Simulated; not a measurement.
**Worked sum: formation energy of Rb3N (P6₃/mcm) from the elements**

We look at the formation energy of Rb3N (P6₃/mcm) from the elements. Reaction: 3 Rb (bcc) + 1/2 N2 (gas) → Rb3N (P6₃/mcm). The sign is products less reactants. The value is per atom of the solid.

Rb3N (P6₃/mcm), 8 atoms in the cell; this is a structure built by hand that this text hasn't matched to a measured one. Conventional cell: a = b = 7.7528 Å, c = 7.4947 Å, α = β = 90.00°, γ = 120.00°.

Method: PAW, neutral cells at 0 K with nuclei at rest, on structures from PBE+D3(BJ). The program runs with its default PAW set. Other levels take these structures. The lattices are those relaxed with PBE+D3(BJ), so at other levels the solids can be strained, which adds to the spread. The r2SCAN runs included a D4 dispersion term, which is taken off here; the RPBE runs had none.

Total energies of the cells in eV, at zero smearing width. They compare only within one column; the weights balance every element.

```csv
cell,atoms,weight,r2SCAN,RPBE
Rb3N (P6₃/mcm),8,+1,-20433.49382,-20411.23790
Rb (bcc),1,−6,-3277.99139,-3274.11290
N2 (gas),2,−1,-769.61785,-771.50821
```

r2SCAN: (-20433.49382) − 6 × (-3277.99139) − (-769.61785) = 4.072 eV; dividing by 8 atoms gives 0.51 eV/atom.

RPBE: (-20411.23790) − 6 × (-3274.11290) − (-771.50821) = 4.948 eV; dividing by 8 atoms gives 0.62 eV/atom.

What follows from the r2SCAN value: A formula unit of Rb3N has 4 atoms, so it forms with 0.5090 × 4 = 2.036 eV, or 196.4 kJ/mol at 96.485 kJ/mol per eV.
